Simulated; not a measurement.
**Thickness series in BeSe**

Base system: BeSe in the zinc blende structure (space group F-43m, No. 216; a = 5.178 Å). Axes: x, y, z lie along the cube axes.

Free-standing slabs (2 atom(s) a layer) normal to [110] with 15 Å of vacuum; in-plane cell held at bulk.

Computed with Kohn–Sham DFT with the PBE functional, run with PAW and 420 eV plane waves, without spin-orbit coupling.

Candidates:
(a) 5 layers
(b) 2 layers
(c) 6 layers
(d) 4 layers

Before the change:

- Band gap: 2.67 eV

### Question
Order them by band gap, lowest first.

### Answer
(a) 5 layers (2.22 eV), (c) 6 layers (2.41 eV), (d) 4 layers (2.60 eV), (b) 2 layers (3.48 eV)

Whether these cells are dynamically stable was not tested.
